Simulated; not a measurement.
A user runs the unnamed code on BeO (P6_3mc, 4 atoms in the cell) and asks whether the run is sound. The aim is a self-consistent single point with DFT, LDA (PW92), plane waves, PAW files made with PBE.

Input:

Unnamed-code input:
```yaml
# BeO
crystal:
  lattice:
    - [2.700746, 0.000000, 0.000000]
    - [-1.350373, 2.338915, 0.000000]
    - [0.000000, 0.000000, 4.386522]
  atoms:
    - { symbol: Be, position: [0.333333, 0.666667, 0.000160] }
    - { symbol: Be, position: [0.666667, 0.333333, 0.500160] }
    - { symbol: O, position: [0.333333, 0.666667, 0.377340] }
    - { symbol: O, position: [0.666667, 0.333333, 0.877340] }
basis:
  ecutwfc: 60
kpoints:
  mp_grid: { grid: [11, 11, 6] }
hamiltonian:
  xc: lda
  pseudopotentials: { paw: { folder: ./paw }, kind: paw }
scf:
  occupations: { method: fixed }
output:
  forces: true
  eigenvalues: true
  stress: true
```

The program printed (abridged):

```
   [... lines left out ...]
Pseudopotentials: kind: paw
Pseudopotential: Be, paw, valence charge 2
Pseudopotential: O, paw, valence charge 6
Crystal: 4 atoms, lattice volume = 27.709 Å³
Basis set: ecut = 60 eV, 35 PW (Γ)
Bands: 12, of which v1, the nominal top of the filled ones, is band 8 counted from 1 (7 counted from 0)
Symmetry: 12 space group operations
Space group: P63mc (ITA 186), of the structure as read, at distance tolerance 3.0e-5 Å
k-points: 64 of 726 (time reversal used)
PAW frozen core: Be, regenerated for the run's functional, and the local potential with it
PAW frozen core: O, regenerated for the run's functional, and the local potential with it
Initial density: superposition of atomic densities (chi_scale 0.1, normalization cell, long waves kept (reshape's long-wave potential 0.00 eV rms))
Initial wavefunctions: pseudopotential atomic-orbital guess
Eigensolver: davidson
Functional: x = slater, c = lda
SCF iter   1: F=—  HF=-1180.779689 eV  |F-HF|=—  |Δ(HF+E_count)|=         —  Δρ=7.78e-1  dr2=1.08e2  ethr=3.10e-3  ⟨swp⟩=1.0  Hψ=1885  notcnv=0
all-band conjugate gradients solve this SCF's bands
   [... lines left out ...]
SCF iter   5: F=—  HF=-1106.602556 eV  |F-HF|=—  |Δ(HF+E_count)|=   9.45e-4  Δρ=1.85e-4  dr2=9.72e-6  ethr=1.09e-5  ⟨swp⟩=2.1  Hψ=1058  notcnv=0  defer=61
SCF iter   6: F=—  HF=-1106.602551 eV  |F-HF|=—  |Δ(HF+E_count)|=   4.62e-6  Δρ=8.23e-6  dr2=9.96e-9  ethr=6.25e-10  ⟨swp⟩=4.0  Hψ=3891  notcnv=0
SCF iter   7: F=-1106.602551 eV  HF=-1106.602551 eV  |F-HF|=1.77e-10  |Δ(HF+E_count)|=   4.50e-9  Δρ=1.07e-6  dr2=2.89e-10  ethr=6.22e-11  ⟨swp⟩=1.9  Hψ=1976  notcnv=0
SCF 1 converged in 7 iterations: F = -1106.602551 eV  dr2 = 2.89e-10
the forces of this run sum to 3.150e-1 eV/Å along one axis, over √4 times 1.000e-2 eV/Å (the walk's relax.f_tol, or that key's default on a run that moves no …
Free energy (F): -1106.602551 eV
Internal energy: -1106.602551 eV  (E = F + TS)
E sigma→0 (E₀):  -1106.602551 eV
Fermi energy:    11.462206 eV
--- Forces (eV/Å), atoms counted from 1 ---
  atom   1  Be     0.00000000    -0.00000000    -0.21095767
  atom   2  Be     0.00000000     0.00000000    -0.21095767
  atom   3  O      0.00000000     0.00000000     0.05345078
  atom   4  O      0.00000000    -0.00000000     0.05345078
--- Stress (GPa, compression-positive) ---
       53.766667      -0.000000      -0.000000
       -0.000000      53.766667       0.000000
       -0.000000      -0.000000      66.171428
  P = ⅓ Tr σ = 57.9016 GPa (579.016 kbar)
  The stress holds the Pulay correction. Without it, at fixed plane waves, as pw.x and ABINIT print it: P = -623.8072 GPa
```

Task: Is this run sound? If not, what is wrong?

Result: The run is not sound. The fault is this: a cutoff meant in Ry typed as a bare number, read as eV. A bare number is read in the key's own unit, and eV, Ry (13.6 eV) and Ha (27.2 eV) lie far apart, so the setting ends up far from the one that was meant. To fix it, convert the value to the unit that the key expects. The run converged in 7 iterations without an error; against the sound input the free energy goes up by 46.7 eV/atom, the pressure goes from -8.59 to 57.90 GPa, the largest force goes from 0.022 to 0.211 eV/Å and the gap on the mesh goes from 7.523 to 2.931 eV. The full log also holds (shortened here): “WARN: iter 1: σ=0 fill of 8 bands saw a band overlap (occupied 15.9820 eV > unoccupied 15.8939 eV) — on an unconverged iterate often a transient of an (band_overlap_at_count)”. At a fixed set of plane waves, without the program's Pulay estimate, the pressure is -623.81 GPa against -9.29 GPa.

The sound input it was made from differs as follows (other fixes are possible):
```diff
-  ecutwfc: 60
+  ecutwfc: 30.9 Ry
```

With that input, the run converged in 7 iterations: free energy E − TS (on the zero of these files) -1293.5027 eV; top of the valence band (on the code's own zero) 5.51 eV; gap on the k-point mesh 7.52 eV; pressure -8.59 GPa; largest force (vector length) 0.022 eV/Å (DFT, LDA (PW92), plane waves, PAW files made with PBE).

On the sound input: the starting cell comes from a database of computed structures (which also holds hypothetical and non-ambient phases and stackings), without a prior relaxation at this level. Its lattice was rescaled by a random factor within 2.5 % of one. With a pressure of about -9 GPa the cell is away from its equilibrium volume at this level. The unnamed code's pressure includes its estimate of the finite-basis (Pulay) stress. Without the estimate this run gives -9.29 GPa.
